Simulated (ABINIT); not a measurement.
# Worked example: self-consistent single point of BaSn3S4 (Pm, 8 atoms in the cell) in ABINIT

Method: LDA (PW92), norm-conserving pseudopotentials (PseudoDojo nc-sr-04 LDA standard) (plane waves; ABINIT).

Input:

```
# BaSn3S4, PseudoDojo nc-sr-04 LDA standard
pp_dirpath "./"
pseudos "Ba.upf, Sn.upf, S.upf"
acell 4.4490100000 4.2050700000 11.7459900091 Angstrom
rprim
         1.0000000000    0.0000000000    0.0000000000
         0.0000000000    1.0000000000   -0.0000000000
        -0.0086654254   -0.0000000000    0.9999624545
natom 8
ntypat 3
znucl 56 50 16
typat 1 2 2 2 3 3 3 3
xred
         0.4181100000    0.5000000000    0.6126500000
         0.1495200000    0.5000000000    0.1058500000
         0.6328000000    0.0000000000    0.3586300000
         0.8700900000    0.0000000000    0.8799900000
         0.4819100000    0.5000000000    0.8822600000
         0.0088700000    0.5000000000    0.3510100000
         0.5174700000    0.0000000000    0.1476400000
         0.9212200000    0.0000000000    0.6619800000
ecut 36 Ha
occopt 3
tsmear 0.00183747
nband 48
kptopt 1
ngkpt 3 4 2
nshiftk 1
shiftk 0 0 0
nstep 60
tolvrs 1.0e-11
prtwf 0
prtden 0
prtvol 1
enunit 1
```

The program printed (abridged):

```
 Symmetries : space group Pm (#  6); Bravais mP (primitive monocl.)

 -outvars: echo values of preprocessed input variables --------
            acell      8.4074104625E+00  7.9464306696E+00  2.2196704277E+01 Bohr
             ecut      3.60000000E+01 Hartree
           enunit           1
              ixc       -1012
         kptrlatt        3    0    0      0    4    0      0    0    2
          kptrlen      2.52222314E+01
            natom           8
            nband          48
            ngfft          48      45     120
             nkpt          12
            nstep          60
             nsym           2
           ntypat           3
           occopt           3
            rprim      1.0000000000E+00  0.0000000000E+00  0.0000000000E+00
                       0.0000000000E+00  1.0000000000E+00 -0.0000000000E+00
                      -8.6654254000E-03 -0.0000000000E+00  9.9996245450E-01
          spgroup           6
           tolvrs      1.00000000E-11
           tsmear      1.83747000E-03 Hartree
            typat      1  2  2  2  3  3  3  3
             xred      4.1811000000E-01  5.0000000000E-01  6.1265000000E-01
                       1.4952000000E-01  5.0000000000E-01  1.0585000000E-01
                       6.3280000000E-01  0.0000000000E+00  3.5863000000E-01
                       8.7009000000E-01  0.0000000000E+00  8.7999000000E-01
                       4.8191000000E-01  5.0000000000E-01  8.8226000000E-01
                       8.8700000000E-03  5.0000000000E-01  3.5101000000E-01
                       5.1747000000E-01  0.0000000000E+00  1.4764000000E-01
                       9.2122000000E-01  0.0000000000E+00  6.6198000000E-01
            znucl       56.00000   50.00000   16.00000

== DATASET  1 ==================================================================

 Real(R)+Recip(G) space primitive vectors, cartesian coordinates (Bohr,Bohr^-1):
 R(1)=  8.4074105  0.0000000  0.0000000  G(1)=  0.1189427  0.0000000  0.0010307
 R(2)=  0.0000000  7.9464307  0.0000000  G(2)=  0.0000000  0.1258427  0.0000000
 R(3)= -0.1923439  0.0000000 22.1958709  G(3)=  0.0000000  0.0000000  0.0450534
 Unit cell volume ucvol=  1.4828818E+03 bohr^3
 Angles (23,13,12)=  9.00000000E+01  9.04964985E+01  9.00000000E+01 degrees

 getcut: wavevector=  0.0000  0.0000  0.0000  ngfft=  48  45 120
         ecut(hartree)=     36.000   => boxcut(ratio)=   2.00167

12 -1012 3 -1 1916                            pspcod,pspxc,lmax,lloc,mmax
     nproj     2     2     2     2

12 -1012 2 -1 1608                            pspcod,pspxc,lmax,lloc,mmax
     nproj     2     2     2     0

12 -1012 2 -1 1132                            pspcod,pspxc,lmax,lloc,mmax
     nproj     2     2     2     0

   1.17086666E+04                                ecore*ucvol(ha*bohr**3)

_setup2: Arith. and geom. avg. npw (full set) are   15296.458   15296.450

--- !BeginCycle
solver: {iscf: 7, nstep: 60, nline: 4, wfoptalg: 0, }
tolerances: {tolvrs: 1.00E-11, }
...

     iter   Etot(hartree)      deltaE(h)  residm     vres2
 ETOT  1  -306.17208102105    -3.062E+02 3.879E-01 9.466E+03
 ETOT  2  -308.26182045638    -2.090E+00 1.479E-02 4.385E+02
 ETOT  3  -308.29400931964    -3.219E-02 3.968E-03 1.559E+02
 ETOT  4  -308.29621486822    -2.206E-03 4.580E-03 7.025E+01
 ETOT  5  -308.29715374719    -9.389E-04 2.178E-03 1.720E+01
 ETOT  6  -308.29732580029    -1.721E-04 1.339E-03 6.478E+00
   [... 12 lines left out ...]
 ETOT 19  -308.29744039862    -9.322E-12 6.653E-06 7.892E-10
 ETOT 20  -308.29744039862     5.116E-12 6.922E-06 9.753E-10
 ETOT 21  -308.29744039862    -3.752E-12 3.651E-06 8.467E-11
 ETOT 22  -308.29744039861     7.503E-12 2.937E-06 7.868E-11
 ETOT 23  -308.29744039862    -8.697E-12 2.001E-06 8.029E-12

 At SCF step   23       vres2   =  8.03E-12 < tolvrs=  1.00E-11 =>converged.

 Cartesian components of stress tensor (hartree/bohr^3)
  sigma(1 1)=  1.48984275E-04  sigma(3 2)=  0.00000000E+00
  sigma(2 2)=  1.47174435E-04  sigma(3 1)= -3.10238083E-06
  sigma(3 3)=  1.36786589E-04  sigma(2 1)=  0.00000000E+00

 ----iterations are completed or convergence reached----

 reduced coordinates (array xred) for    8 atoms
       0.418110000000      0.500000000000      0.612650000000
       0.149520000000      0.500000000000      0.105850000000
       0.632800000000      0.000000000000      0.358630000000
       0.870090000000      0.000000000000      0.879990000000
       0.481910000000      0.500000000000      0.882260000000
       0.008870000000      0.500000000000      0.351010000000
       0.517470000000      0.000000000000      0.147640000000
       0.921220000000      0.000000000000      0.661980000000
 cartesian forces (eV/Angstrom) at end:
    1     -0.01064604549698    -0.00000000000000     0.03833956846314
    2      0.14360085490046    -0.00000000000000    -0.04155082441167
    3      0.16547176675286    -0.00000000000000    -0.06499959552334
    4     -0.22532869086132    -0.00000000000000     0.01527622644640
    5      0.08056792090302    -0.00000000000000    -0.01687316407704
    6     -0.12485868195468    -0.00000000000000     0.06362058990410
    7      0.06584272675975    -0.00000000000000    -0.02629612930058
    8     -0.09464985100310    -0.00000000000000     0.03248332849901
 frms,max,avg= 7.8527290E-02 2.2532869E-01   7.097E-08  0.000E+00  1.480E-07 e/A
 length scales=  8.407410462470  7.946430669613 22.196704276810 bohr
              =  4.449010000000  4.205070000000 11.745990009100 angstroms
 Fermi (or HOMO) energy (eV) =   4.60004   Average Vxc (eV)=  -9.79601
 Eigenvalues (   eV  ) for nkpt=  12  k points:
 kpt#   1, nband= 48, wtk=  0.04167, kpt=  0.0000  0.0000  0.0000 (reduced coord)
 -22.83681  -17.00128  -16.97962  -16.97231  -16.95306  -16.95117  -16.94376  -16.93953
 -16.93865  -16.93167  -16.92885  -16.66090  -16.64081  -16.63863  -16.61189  -16.61152
  -9.01425   -8.69790   -7.94954   -7.88560   -7.85156   -7.52511   -7.23822   -2.59096
  -1.35509   -0.92599    0.11407    0.85054    1.11307    1.59002    1.63730    1.99182
   2.06631    2.61979    2.87519    3.17370    3.22972    3.40963    5.76342    6.14845
   6.61697    6.87352    7.30681    7.83353    8.38107    8.44000    8.76386    8.80966
 prteigrs : prtvol=0 or 1, do not print more k-points.

--- !EnergyTerms
comment             : Components of total free energy in Hartree
kinetic             :  1.62329596835386E+02
hartree             :  7.41773900579443E+01
xc                  : -8.42423264031628E+01
Ewald energy        : -1.89570704086513E+02
psp_core            :  7.89588655373936E+00
local_psp           : -2.22126680871696E+02
non_local_psp       : -5.67606024607380E+01
internal            : -3.08297440375041E+02
'-kT*entropy'       : -2.35801729712132E-08
total_energy        : -3.08297440398621E+02
total_energy_eV     : -8.38919999374234E+03
band_energy         : -2.31088078732928E+01
...

-Cartesian components of stress tensor (GPa)         [Pressure= -4.2459E+00 GPa]
- sigma(1 1)=  4.38326797E+00  sigma(3 2)=  0.00000000E+00
- sigma(2 2)=  4.33002063E+00  sigma(3 1)= -9.12751798E-02
- sigma(3 3)=  4.02439972E+00  sigma(2 1)=  0.00000000E+00

 Calculation completed.
```

The run converged in 23 iterations.

The starting cell comes from a database of computed structures (which also holds hypothetical and non-ambient phases and stackings), without a prior relaxation at this level. With a pressure of about -4 GPa the cell is away from its equilibrium volume at this level.

Cost on one core of a shared machine: roughly 9 min.
